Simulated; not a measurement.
Consider a 32-atom cell of Cd(S,Se) started in the wurtzite structure, site fractions S 0.250, Se 0.750, short-range order +0.06 among the nearest mixed sites of the first mixed sublattice (0 is random, a negative value favours unlike neighbours), space group P1 at the end. Its start:

```xyz
32
Lattice="8.6916 -0.0002 0.0000 -4.3460 7.5270 0.0000 0.0000 0.0001 14.1993" Properties=species:S:1:pos:R:3 pbc="T T T"
Cd     0.0042     2.6032     0.0718
Cd     0.0078     2.5153     7.1033
Cd    -2.1689     6.1870     0.0451
Cd    -2.1654     6.2749     7.1138
Cd     4.3405     2.5956    -0.0265
Cd     4.3384     2.5069     7.0963
Cd     2.1685     6.1802    -0.0516
Cd     2.1654     6.2663     7.1052
Cd     2.0954     1.2038     3.4559
Cd     2.1715     1.2456    10.6995
Cd    -0.0795     4.9776     3.4590
Cd    -0.0016     5.0241    10.7925
Cd     6.5948     1.2910     3.4802
Cd     6.5207     1.2483    10.6904
Cd     4.4225     5.0700     3.4856
Cd     4.3467     5.0252    10.7856
S      0.0159     2.5207     2.6482
Se     0.0025     2.5317     9.7808
S     -2.1575     6.2778     2.6236
Se    -2.1714     6.2514     9.7893
Se     4.3316     2.5050     2.6597
Se     4.3436     2.5292     9.7789
Se     2.1587     6.2590     2.6330
Se     2.1713     6.2492     9.7872
Se     2.1677     1.2482     6.1506
Se     2.1535     1.2298    13.3742
Se    -0.0055     5.0181     6.1498
S     -0.0138     5.0242    13.3576
Se     6.5240     1.2548     6.1764
Se     6.5366     1.2487    13.3626
Se     4.3509     5.0238     6.1764
S      4.3609     5.0436    13.3494
```

The mixing enthalpy is taken against the end members in the wurtzite type, relaxed in the same cell and mesh.

These are PBE (plane waves to 420 eV, PAW) values and carry that method's errors. Scalar-relativistic, without spin–orbit coupling; PBE gaps are too small against experiment. Its k-point mesh 4×4×2, Fermi–Dirac width 0.01 eV.

```
end member  weight  volume per atom (Å³)  PBE gap (eV)
----------  ------  --------------------  ------------
CdS          0.250                 25.98          1.12
CdSe         0.750                 29.76          0.54
```

Predict the alloy's volume, bond lengths, mixing enthalpy and gap.


```
Item                                                                                                   Result
----------------------------------------------------------  -------------------------------------------------
volume per atom                                                                                      28.77 Å³
Cd–Se bonds (within 1.22 times the sum of covalent radii)        2.675 Å on average, from 2.661 to 2.696 (48)
Cd–S bonds (within 1.22 times the sum of covalent radii)         2.592 Å on average, from 2.580 to 2.604 (16)
mixing enthalpy per site of the mixed sublattice                                                        9 meV
departure of the mean lattice parameter from Vegard's line  under 0.15 %, inside the noise of the relaxations
PBE gap over the mesh and listed points off it                                                        0.61 eV
gap bowing from this cell (PBE)                                                                        0.4 eV
```
